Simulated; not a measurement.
Results of G0W0@PBEsol (plane waves, hard PAW, contour deformation, complete-basis limit) for RbSrCO₃F (P-6m2, No. 187, 7 atoms in the cell; start COD 4107201).

Numerical settings: largest k mesh 6×6×4 (not extrapolated in the mesh).

Cell (measured lattice):

```yaml
crystal:
  lattice:
    - [5.30000, 0.00000, 0.00000]
    - [-2.65000, 4.58993, 0.00000]
    - [0.00000, 0.00000, 4.79000]
  atoms:
    - { symbol: Sr, position: [0.66667, 0.33333, 0.50000] }
    - { symbol: Rb, position: [0.33333, 0.66667, 0.00000] }
    - { symbol: F, position: [0.66667, 0.33333, 0.00000] }
    - { symbol: O, position: [0.14117, 0.28233, 0.50000] }
    - { symbol: O, position: [0.14117, 0.85883, 0.50000] }
    - { symbol: O, position: [0.71767, 0.85883, 0.50000] }
    - { symbol: C, position: [0.00000, 0.00000, 0.50000] }
```

### Question
What does this level give for the band gap?

### Answer

* **band gap**: 7.12 eV

Note: the file's cell can be that of a phase stable at another temperature; cell and atoms aren't relaxed at this level; the gap holds a correction of +0.52 eV to the complete basis.

Spin–orbit coupling is not included.

The computed numbers hold no vibrational or temperature effects.

Computing time: roughly 80 core-minutes.
